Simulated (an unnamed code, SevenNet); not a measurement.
For NbO2 (P4₂/mnm, No. 136, 6 atoms in the cell; start mp-2533; high-temperature phase), the machine-learned potential SevenNet-0 (trained on PBE and PBE+U data) gives:

lattice parameter a: 5.020 Å
lattice parameter c: 2.909 Å

Task: What does LDA (PAW; the unnamed code) give for the same quantities?

Result: 
- lattice constant a: 4.888 Å (shrinks by 2.6 %)
- lattice parameter c: 2.869 Å (decreases by 1.4 %)

Changes are worked out from the printed values.

Unless a cell is named, each level is at its own relaxed cell (SevenNet-0 12.22, LDA 11.43 Å³/atom).

The crystal itself was run without spin with LDA; a magnetic state was not tried in these runs.

Caveats: the relaxation could not lower the start's symmetry, so the cell can be a saddle point above a distorted one (SevenNet-0, LDA). The unnamed code's density-functional and Hartree–Fock values are scalar-relativistic unless marked +SOC, with PAW data made under PBE.

A start named mp-… is a Materials Project structure, which need not be a measured phase.
